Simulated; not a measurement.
## MgO, alloy series

Consider MgO in the rock salt structure (space group Fm-3m, No. 225).

```cif
data_Mg4O4
_chemical_formula_sum 'O4 Mg4'
_space_group_name_H-M_alt 'Fm-3m'
_space_group_IT_number 225
_space_group_name_Hall '-F 4 2 3'
_cell_length_a 4.20438
_cell_length_b 4.20438
_cell_length_c 4.20438
_cell_angle_alpha 90.000
_cell_angle_beta 90.000
_cell_angle_gamma 90.000
loop_
_atom_site_label
_atom_site_type_symbol
_atom_site_symmetry_multiplicity
_atom_site_Wyckoff_symbol
_atom_site_fract_x
_atom_site_fract_y
_atom_site_fract_z
_atom_site_occupancy
O1 O 4 a 0.00000 0.00000 0.00000 1
Mg1 Mg 4 b 0.50000 0.50000 0.50000 1
```
(The calculation used a cell of 2 atoms; values per cell refer to that cell.)

The other end (x = 1) is SrO in the rock salt structure (space group Fm-3m, No. 225): 17.17 Å³/atom, gap 3.80 eV.

Sr replaces a fraction x of Mg; each row is one arrangement (x, atoms in the cell, starting space group or random), fully relaxed.

All numbers come from r2SCAN, PAW, 500 eV (no SOC).

Notes on the quantities. deviation of the volume from the linear: Vegard-type) interpolation.

```csv
change,band gap,deviation of the volume from the linear,mixing energy
base,5.68 eV,–,–
"x(Sr) = 0.25, 8 atoms, P4/mmm",?,?,?
"x(Sr) = 0.333, 6 atoms, Immm",4.13 eV,+1.8 %,+0.233 eV/atom
"x(Sr) = 0.5, 8 atoms, C2/m",4.01 eV,+1.5 %,+0.246 eV/atom
"x(Sr) = 0.5, 8 atoms, I4_1/amd",4.10 eV,+2.4 %,+0.231 eV/atom
"x(Sr) = 0.75, 8 atoms, I4/mmm",3.88 eV,+1.4 %,+177 meV/atom
"x(Sr) = 0.75, 8 atoms, P4/mmm",3.66 eV,+2.7 %,+189 meV/atom
"x(Sr) = 0.75, 8 atoms, C2/m",4.04 eV,+0.1 %,+170 meV/atom
```

Q: Fill in the withheld entries from the trend.

A: 
- x(Sr) = 0.25, 8 atoms, P4/mmm, band gap: 2.99 eV
- x(Sr) = 0.25, 8 atoms, P4/mmm, deviation of the volume from the linear: +5.1 %
- x(Sr) = 0.25, 8 atoms, P4/mmm, mixing energy: +0.281 eV/atom

These are small ordered cells, not random alloys; other orderings at the same x differ. Whether these cells are dynamically stable was not tested.
